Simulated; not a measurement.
A structure of corundum (0 0 1) on alpha Ga2O3 (0 0 1) (film strained to the substrate, faces as cut) off equilibrium:

```yaml
crystal:
  lattice:
    - [5.05783, 0.00000, -0.00036]
    - [-2.52892, 4.38021, 0.00069]
    - [2.31606, -1.82155, 29.94583]
  atoms:
    - { symbol: Ga, position: [0.95256, 0.07964, 0.19000] }
    - { symbol: Ga, position: [0.63974, 0.37993, 0.10819] }
    - { symbol: Ga, position: [0.29087, 0.73856, 0.17048] }
    - { symbol: Ga, position: [0.60547, 0.43569, 0.24508] }
    - { symbol: O, position: [0.65606, 0.06003, 0.14161] }
    - { symbol: O, position: [0.27330, 0.36866, 0.14162] }
    - { symbol: O, position: [0.58240, 0.75903, 0.21803] }
    - { symbol: O, position: [0.27769, 0.06003, 0.21805] }
    - { symbol: O, position: [0.97664, 0.45442, 0.21805] }
    - { symbol: O, position: [0.96502, 0.75181, 0.14162] }
    - { symbol: Ga, position: [0.58164, 0.47561, 0.34137] }
    - { symbol: Ga, position: [0.26681, 0.77801, 0.26674] }
    - { symbol: Ga, position: [0.91984, 0.13421, 0.32180] }
    - { symbol: Ga, position: [0.23266, 0.83507, 0.40365] }
    - { symbol: O, position: [0.29000, 0.45463, 0.29383] }
    - { symbol: O, position: [0.89569, 0.75936, 0.29386] }
    - { symbol: O, position: [0.21635, 0.15432, 0.37031] }
    - { symbol: O, position: [0.90769, 0.46275, 0.37028] }
    - { symbol: O, position: [0.59919, 0.84568, 0.37029] }
    - { symbol: O, position: [0.59457, 0.15359, 0.29387] }
    - { symbol: Ga, position: [0.31873, 0.69405, 0.06055] }
    - { symbol: Ga, position: [0.89596, 0.17292, 0.41594] }
    - { symbol: Ga, position: [0.55426, 0.52131, 0.45147] }
    - { symbol: Ga, position: [0.97635, 0.04166, 0.09593] }
    - { symbol: O, position: [0.91691, 0.86588, 0.44591] }
    - { symbol: O, position: [0.54109, 0.15766, 0.44590] }
    - { symbol: O, position: [0.95612, 0.34943, 0.06609] }
    - { symbol: O, position: [0.66412, 0.68164, 0.06604] }
    - { symbol: O, position: [0.33176, 0.05759, 0.06599] }
    - { symbol: O, position: [0.20870, 0.53324, 0.44586] }
    - { symbol: Al, position: [0.34576, 0.17287, 0.61490] }
    - { symbol: Al, position: [0.02195, 0.49065, 0.57735] }
    - { symbol: Al, position: [0.68151, 0.83569, 0.60540] }
    - { symbol: Al, position: [0.99703, 0.53235, 0.67763] }
    - { symbol: O, position: [0.03168, 0.15079, 0.57910] }
    - { symbol: O, position: [0.67092, 0.48119, 0.57915] }
    - { symbol: O, position: [0.97612, 0.84818, 0.64856] }
    - { symbol: O, position: [0.67640, 0.16427, 0.64854] }
    - { symbol: O, position: [0.36017, 0.54834, 0.64852] }
    - { symbol: O, position: [0.36191, 0.84223, 0.57914] }
    - { symbol: Al, position: [0.97499, 0.56870, 0.76587] }
    - { symbol: Al, position: [0.65996, 0.87214, 0.69292] }
    - { symbol: Al, position: [0.31343, 0.22717, 0.74567] }
    - { symbol: Al, position: [0.62848, 0.92411, 0.81884] }
    - { symbol: O, position: [0.68408, 0.55111, 0.72036] }
    - { symbol: O, position: [0.28987, 0.85223, 0.72039] }
    - { symbol: O, position: [0.60453, 0.24453, 0.79128] }
    - { symbol: O, position: [0.30340, 0.54961, 0.79130] }
    - { symbol: O, position: [0.99797, 0.94321, 0.79128] }
    - { symbol: O, position: [0.98522, 0.24662, 0.72039] }
    - { symbol: Al, position: [0.60657, 0.95954, 0.90654] }
    - { symbol: Al, position: [0.29144, 0.26312, 0.83367] }
    - { symbol: Al, position: [0.94155, 0.62209, 0.89712] }
    - { symbol: Al, position: [0.26679, 0.30343, 0.93223] }
    - { symbol: O, position: [0.31244, 0.94930, 0.86323] }
    - { symbol: O, position: [0.92953, 0.24684, 0.86326] }
    - { symbol: O, position: [0.25610, 0.64437, 0.93255] }
    - { symbol: O, position: [0.92586, 0.95222, 0.93260] }
    - { symbol: O, position: [0.61803, 0.31399, 0.93259] }
    - { symbol: O, position: [0.61009, 0.62940, 0.86330] }
```

Level of theory: PBE (plane waves to 420 eV, PAW). Scalar-relativistic, without spin–orbit coupling; the runs are not spin-polarised. Its k-point mesh 5×5×1, Fermi–Dirac width 0.05 eV.

What forces act on the atoms (eV/Å, in the order given), and what is the pressure?


```
atom      Fx      Fy      Fz
----  ------  ------  ------
Ga1    0.000   0.003  -0.013
Ga2   -0.010   0.002   0.047
Ga3    0.002  -0.001   0.098
Ga4    0.002   0.001  -0.030
O5    -0.003   0.109   0.003
O6     0.088  -0.045   0.014
O7     0.026   0.023   0.019
O8    -0.033   0.020   0.019
O9     0.002  -0.033   0.016
O10   -0.087  -0.063   0.002
Ga11  -0.001  -0.001  -0.125
Ga12   0.002  -0.002   0.002
Ga13  -0.001   0.000  -0.009
Ga14  -0.006   0.014  -0.087
O15   -0.029  -0.018   0.006
O16   -0.005   0.034   0.002
O17   -0.002  -0.093   0.016
O18    0.098   0.064   0.025
O19   -0.102   0.035   0.024
O20    0.032  -0.012   0.000
Ga21  -0.034   0.092   0.339
Ga22  -0.007  -0.021  -0.120
Ga23   0.059  -0.010  -0.332
Ga24   0.008  -0.010   0.048
O25   -0.038  -0.057   0.161
O26   -0.014   0.063   0.154
O27    0.071   0.043  -0.202
O28   -0.085  -0.022  -0.150
O29    0.008  -0.038  -0.146
O30    0.035  -0.028   0.294
Al31  -0.018  -0.023  -0.095
Al32   0.017   0.000   0.169
Al33  -0.005   0.040  -0.099
Al34   0.001   0.000   0.016
O35   -0.102   0.112  -0.153
O36    0.059   0.078  -0.261
O37    0.028   0.094   0.035
O38   -0.109  -0.016   0.041
O39    0.081  -0.079   0.046
O40    0.025  -0.171  -0.173
Al41   0.004   0.000   0.057
Al42   0.002  -0.009   0.114
Al43   0.000   0.000  -0.105
Al44   0.001  -0.011  -0.105
O45   -0.080   0.007  -0.006
O46    0.042   0.068  -0.010
O47    0.071  -0.007   0.014
O48   -0.037   0.065   0.009
O49   -0.035  -0.055   0.017
O50    0.036  -0.074  -0.011
Al51   0.029   0.061   0.168
Al52  -0.003   0.001   0.000
Al53  -0.041   0.003   0.138
Al54   0.060  -0.140  -0.120
O55   -0.015  -0.138  -0.044
O56   -0.072   0.091  -0.055
O57    0.157  -0.087   0.260
O58   -0.001   0.142   0.070
O59   -0.157  -0.042   0.065
O60    0.083   0.039  -0.058
```

Pressure: -3.91 GPa.
